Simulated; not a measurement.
Cell of MoSe2 on TaS2 (TaS2 trigonal-prismatic (1H); MoSe2 trigonal-prismatic (1H); facing atoms over hollows or bridges; layers strained to one cell), atoms relaxed in a fixed cell without a dispersion term, which leaves the layers too far apart:

```
CELL_PARAMETERS angstrom
      3.31285     0.00000     0.00000
     -1.65642     2.86901     0.00000
      0.00000     0.00000    27.58000
ATOMIC_POSITIONS crystal
  S  0.66667 0.33333 0.31356
  Ta 0.33333 0.66667 0.37052
  S  0.66667 0.33333 0.42751
  Se 0.33333 0.66667 0.56521
  Mo 0.66667 0.33333 0.62585
  Se 0.33333 0.66667 0.68647
```

Level of theory: PBE (plane waves to 420 eV, PAW). Spin–orbit coupling is left out; the runs are not spin-polarised. Its k-point mesh 15×15×1, Fermi–Dirac width 0.05 eV. A dipole correction is on.

Task: Give the plane-averaged electrostatic potential energy of an electron along the normal (the smooth PAW potential), about its mean over the cell, from 5 Å under the lowest atom to 5 Å over the highest.

Result: (z (Å), V (eV)): (3.735, 4.92); (3.878, 4.92); (4.022, 4.92); (4.309, 4.92); (4.453, 4.92); (4.597, 4.92); (4.740, 4.92); (4.884, 4.92); (5.028, 4.92); (5.315, 4.92); (5.459, 4.92); (5.602, 4.92); (5.746, 4.91); (5.889, 4.91); (6.033, 4.91); (6.320, 4.89); (6.464, 4.87); (6.608, 4.85); (6.751, 4.81); (6.895, 4.74); (7.182, 4.47); (7.326, 4.21); (7.470, 3.80); (7.613, 3.14); (7.757, 2.09); (7.901, 0.35); (8.188, -4.33); (8.331, -6.03); (8.475, -7.05); (8.619, -7.62); (8.762, -7.92); (8.906, -7.99); (9.193, -7.24); (9.337, -7.03); (9.481, -7.73); (9.624, -9.51); (9.768, -11.97); (10.055, -16.43); (10.199, -17.28); (10.342, -16.80); (10.486, -15.12); (10.630, -12.71); (10.773, -10.17); (11.061, -7.12); (11.204, -7.12); (11.348, -7.61); (11.492, -7.97); (11.635, -7.99); (11.779, -7.76); (12.066, -6.43); (12.210, -4.95); (12.354, -2.77); (12.497, -0.36); (12.641, 1.57); (12.928, 3.49); (13.072, 3.93); (13.215, 4.18); (13.359, 4.31); (13.503, 4.36); (13.646, 4.34); (13.934, 4.12); (14.077, 3.89); (14.221, 3.56); (14.365, 3.04); (14.508, 2.26); (14.652, 0.95); (14.939, -2.76); (15.083, -4.00); (15.226, -4.71); (15.370, -5.14); (15.514, -5.40); (15.801, -5.72); (15.945, -5.87); (16.088, -6.01); (16.232, -6.09); (16.376, -6.32); (16.519, -7.32); (16.807, -12.33); (16.950, -14.96); (17.094, -16.84); (17.238, -17.65); (17.381, -17.24); (17.525, -15.68); (17.812, -10.42); (17.956, -7.93); (18.099, -6.55); (18.243, -6.14); (18.387, -6.06); (18.674, -5.78); (18.818, -5.64); (18.961, -5.48); (19.105, -5.26); (19.249, -4.90); (19.392, -4.31); (19.679, -1.64); (19.823, 0.31); (19.967, 1.82); (20.110, 2.71); (20.254, 3.27); (20.398, 3.63); (20.685, 4.02); (20.829, 4.12); (20.972, 4.18); (21.116, 4.22); (21.260, 4.25); (21.547, 4.28); (21.691, 4.29); (21.834, 4.29); (21.978, 4.29); (22.121, 4.30); (22.265, 4.30); (22.552, 4.30); (22.696, 4.30); (22.840, 4.30); (22.983, 4.30); (23.127, 4.30); (23.271, 4.30); (23.558, 4.30); (23.702, 4.30); (23.845, 4.30)
